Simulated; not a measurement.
Start of a relaxation of (Al,Rh)2O3 alloy cell Al7Rh5O18 (corundum start), prepared with a machine-learned potential:

```yaml
crystal:
  lattice:
    - [4.98456, 0.00000, 0.00000]
    - [-2.49228, 4.31675, 0.00000]
    - [0.00000, 0.00000, 13.51413]
  atoms:
    - { symbol: Al, position: [0.00000, 0.00000, 0.84581] }
    - { symbol: Rh, position: [0.66667, 0.33333, 0.18546] }
    - { symbol: Al, position: [0.33333, 0.66667, 0.52389] }
    - { symbol: Rh, position: [0.00000, 0.00000, 0.35154] }
    - { symbol: Al, position: [0.66667, 0.33333, 0.68847] }
    - { symbol: Rh, position: [0.33333, 0.66667, 0.00848] }
    - { symbol: Al, position: [0.00000, 0.00000, 0.15274] }
    - { symbol: Rh, position: [0.66667, 0.33333, 0.49119] }
    - { symbol: Al, position: [0.33333, 0.66667, 0.80616] }
    - { symbol: Al, position: [0.00000, 0.00000, 0.64843] }
    - { symbol: Rh, position: [0.66667, 0.33333, 0.97853] }
    - { symbol: Al, position: [0.33333, 0.66667, 0.32014] }
    - { symbol: O, position: [0.04403, 0.66328, 0.42231] }
    - { symbol: O, position: [0.69522, 0.00274, 0.74684] }
    - { symbol: O, position: [0.34425, 0.31451, 0.08495] }
    - { symbol: O, position: [0.61925, 0.95597, 0.42231] }
    - { symbol: O, position: [0.30752, 0.30478, 0.74684] }
    - { symbol: O, position: [0.97026, 0.65575, 0.08495] }
    - { symbol: O, position: [0.98625, 0.33441, 0.59060] }
    - { symbol: O, position: [0.64413, 0.68278, 0.90372] }
    - { symbol: O, position: [0.29028, 0.97170, 0.25131] }
    - { symbol: O, position: [0.66559, 0.65184, 0.59060] }
    - { symbol: O, position: [0.31722, 0.96136, 0.90372] }
    - { symbol: O, position: [0.02830, 0.31858, 0.25131] }
    - { symbol: O, position: [0.34816, 0.01375, 0.59060] }
    - { symbol: O, position: [0.03864, 0.35587, 0.90372] }
    - { symbol: O, position: [0.68142, 0.70972, 0.25131] }
    - { symbol: O, position: [0.33672, 0.38075, 0.42231] }
    - { symbol: O, position: [0.99726, 0.69248, 0.74684] }
    - { symbol: O, position: [0.68549, 0.02974, 0.08495] }
```

Computed with PBE (plane waves to 420 eV, PAW). No spin–orbit coupling. Its k-point mesh 5×5×2, Fermi–Dirac width 0.01 eV.

Held fixed: nothing of the cell; free forces relaxed under 0.03 eV/Å.

Problem. What does it relax into, and how much energy is released?

Solution. The energy falls by 0.102 eV, and the end has space group P3, which the start had and the run cannot lower.

```yaml
crystal:
  lattice:
    - [4.96435, 0.00000, 0.00000]
    - [-2.48218, 4.29926, 0.00000]
    - [0.00000, 0.00000, 13.58680]
  atoms:
    - { symbol: Al, position: [0.00000, 0.00000, 0.84545] }
    - { symbol: Rh, position: [0.66667, 0.33333, 0.18256] }
    - { symbol: Al, position: [0.33333, 0.66667, 0.52199] }
    - { symbol: Rh, position: [0.00000, 0.00000, 0.35036] }
    - { symbol: Al, position: [0.66667, 0.33333, 0.68748] }
    - { symbol: Rh, position: [0.33333, 0.66667, 0.00880] }
    - { symbol: Al, position: [0.00000, 0.00000, 0.15455] }
    - { symbol: Rh, position: [0.66667, 0.33333, 0.49249] }
    - { symbol: Al, position: [0.33333, 0.66667, 0.80699] }
    - { symbol: Al, position: [0.00000, 0.00000, 0.64899] }
    - { symbol: Rh, position: [0.66667, 0.33333, 0.98143] }
    - { symbol: Al, position: [0.33333, 0.66667, 0.32106] }
    - { symbol: O, position: [0.04262, 0.66276, 0.42133] }
    - { symbol: O, position: [0.69684, 0.00315, 0.74823] }
    - { symbol: O, position: [0.34428, 0.31348, 0.08379] }
    - { symbol: O, position: [0.62013, 0.95738, 0.42133] }
    - { symbol: O, position: [0.30631, 0.30316, 0.74823] }
    - { symbol: O, position: [0.96920, 0.65572, 0.08379] }
    - { symbol: O, position: [0.98961, 0.33727, 0.59115] }
    - { symbol: O, position: [0.64109, 0.67782, 0.90479] }
    - { symbol: O, position: [0.29087, 0.97167, 0.25000] }
    - { symbol: O, position: [0.66273, 0.65234, 0.59115] }
    - { symbol: O, position: [0.32218, 0.96327, 0.90479] }
    - { symbol: O, position: [0.02833, 0.31920, 0.25000] }
    - { symbol: O, position: [0.34766, 0.01039, 0.59115] }
    - { symbol: O, position: [0.03673, 0.35891, 0.90479] }
    - { symbol: O, position: [0.68080, 0.70913, 0.25000] }
    - { symbol: O, position: [0.33724, 0.37987, 0.42133] }
    - { symbol: O, position: [0.99685, 0.69369, 0.74823] }
    - { symbol: O, position: [0.68652, 0.03080, 0.08379] }
```
